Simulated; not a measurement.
Ru3Si (model structure, started from the A15 type, Pm-3n, No. 223, 8 atoms in the cell): properties by level of theory

| level (code) | lattice constant a (Å) | formation enthalpy (eV/atom) |
|---|---|---|
| PBE | (withheld) | 0.166 |
| PBEsol | (withheld) | 0.152 |
| PBE-D3(BJ) | 4.752 | 0.133 |

Task: Some entries are withheld; supply them.

Result: 
- PBE, lattice constant a (Å): 4.794
- PBEsol, lattice constant a (Å): 4.745

The program's density-functional and Hartree–Fock values are scalar-relativistic unless marked +SOC, with PAW data made under PBE.

The computed numbers hold no vibrational or temperature effects.

A model structure was made by putting elements into a prototype or built by hand; it is no filed structure, need not be a known phase, and can be a saddle point held by its symmetry.
